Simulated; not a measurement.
Starting structure for a constructed model of the (111) surface of fcc Au, a layer of Ga in place of the third plane (bottom of the slab: a bare face, its two planes held).

```yaml
crystal:
  lattice:
    - [2.93959, 0.00000, 0.00000]
    - [-1.46980, 2.54576, 0.00000]
    - [0.00000, 0.00000, 28.00000]
  atoms:
    - { symbol: Au, position: [0.33333, 0.66667, 0.28870] }
    - { symbol: Au, position: [0.66667, 0.33333, 0.37442] }
    - { symbol: Au, position: [0.00000, 0.00000, 0.46014] }
    - { symbol: Ga, position: [0.33333, 0.66667, 0.54286] }
    - { symbol: Au, position: [0.66667, 0.33333, 0.62558] }
    - { symbol: Au, position: [0.00000, 0.00000, 0.71130] }
```

Method: PBE (plane waves to 420 eV, PAW).

Model: 6-atom slab, 11.8 Å thick at the start, 15x15x1 mesh, Fermi-Dirac 0.1 eV, dipole correction, 2 atoms held, the rest relaxed; held to the start's symmetry, so lower structures may exist; no spin, no spin-orbit, no U. Held atoms (counted from 1): 1, 2.

Task: Which atoms move most when this structure relaxes, how far, and what energy is gained?

Result: the energy falls by 0.036 eV. In PBE it lies 0.02 eV a 1x1 cell over the lowest computed structure of the same composition (a layer of Ga in place of the second plane). Moves over a fifth of the largest (Å, atoms counted from 1):

```tsv
atom	Δx	Δy	Δz
Au5	0.00	0.00	-0.23
Au6	0.00	0.00	-0.16
Ga4	0.00	0.00	-0.09
```

Path of the relaxation:

```json
[
 {"step": "1", "E − E_final (eV)": "0.036", "largest force component (eV/Å)": "0.435"},
 {"step": "2", "E − E_final (eV)": "0.007", "largest force component (eV/Å)": "0.116"},
 {"step": "3", "E − E_final (eV)": "0.000", "largest force component (eV/Å)": "0.037"},
 {"step": "4", "E − E_final (eV)": "0.000", "largest force component (eV/Å)": "0.008"}
]
```
